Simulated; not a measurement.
A 65-atom cell of H interstitial in zinc-blende ZnSe, charge −1, off equilibrium (a step of a relaxation). The numbers are results of PBE, PAW (plane waves to 420 eV), not measurements. 2×2×2 shifted k-points, no spin polarisation. The relaxation began from the geometry relaxed at the charge before, with small random moves. Other starts of this defect can end lower.

```
65
Lattice="11.469 0.000 0.000 0.000 0.000 -11.469 0.000 11.469 0.000" Properties=species:S:1:pos:R:3 pbc="T T T"
Zn     0.002    -0.013    -0.004
Zn    -0.032     2.842    -2.891
Zn     2.893     2.847     0.026
Zn     2.871    -0.023    -2.868
Se     1.425     4.254    -1.422
Se     1.418     1.407    -4.294
Se     4.293     1.398    -1.410
Se     4.471     4.114    -4.437
Zn    -0.007     5.726     0.015
Zn    -0.011     8.611    -2.879
Zn     2.873     8.618     0.013
Zn     2.548     6.047    -2.553
Se     1.439    10.018    -1.435
Se     1.419     7.178    -4.352
Se     4.345     7.184    -1.421
Se     4.305    10.037    -4.309
Zn    -0.005    -0.012    -5.751
Zn    -0.004     2.849    -8.613
Zn     2.703     2.765    -5.833
Zn     2.870    -0.028    -8.629
Se     1.415     4.307    -7.192
Se     1.437     1.417   -10.046
Se     4.280     1.389    -7.223
Se     4.312     4.294   -10.029
Zn    -0.034     5.708    -5.749
Zn     0.007     8.593    -8.610
Zn     2.892     8.635    -5.749
Zn     2.866     5.729    -8.621
Se     1.436    10.027    -7.186
Se     1.445     7.155   -10.049
Se     4.299     7.186    -7.199
Se     4.312    10.028   -10.040
Zn     5.760    -0.016     0.009
Zn     5.803     2.773    -2.721
Zn     8.618     2.842     0.012
Zn     8.627    -0.032    -2.859
Se     7.196     4.311    -1.415
Se     7.160     1.401    -4.291
Se    10.040     1.416    -1.431
Se    10.025     4.295    -4.309
Zn     5.754     5.709     0.026
Zn     5.755     8.627    -2.887
Zn     8.619     8.592    -0.010
Zn     8.615     5.729    -2.872
Se     7.178    10.031    -1.436
Se     7.201     7.183    -4.297
Se    10.048     7.156    -1.437
Se    10.039    10.026    -4.317
Zn     5.749    -0.045    -5.738
Zn     5.761     2.866    -8.639
Zn     8.644     2.854    -5.752
Zn     8.615    -0.014    -8.614
Se     7.222     4.302    -7.169
Se     7.180     1.425   -10.039
Se    10.033     1.424    -7.179
Se    10.045     4.279   -10.042
Zn     5.802     5.876    -5.820
Zn     5.752     8.612    -8.618
Zn     8.622     8.607    -5.754
Zn     8.632     5.737    -8.632
Se     7.178    10.037    -7.171
Se     7.179     7.167   -10.037
Se    10.039     7.170    -7.178
Se    10.039    10.030   -10.042
H      5.302     3.256    -5.319
```

Q: Which atoms (counted from 1) feel the largest forces, and how much energy is released by the end of this relaxation?

A: 
| atom | Fx | Fy | Fz | size (eV/Å) |
|---|---|---|---|---|
| Se23 | 0.18 | 0.19 | 0.24 | 0.35 |
| Zn19 | 0.24 | -0.06 | -0.08 | 0.27 |
| Se53 | -0.23 | 0.05 | -0.11 | 0.26 |
| Zn51 | -0.21 | -0.08 | 0.13 | 0.26 |
| Zn49 | -0.09 | 0.21 | -0.08 | 0.24 |
| Zn50 | -0.02 | -0.01 | 0.23 | 0.23 |
| Se38 | 0.22 | 0.05 | -0.02 | 0.23 |
| Zn57 | 0.16 | -0.16 | 0.01 | 0.23 |
| Se8 | -0.12 | 0.10 | -0.15 | 0.21 |
Relaxation lowers the energy by 2.06 eV.
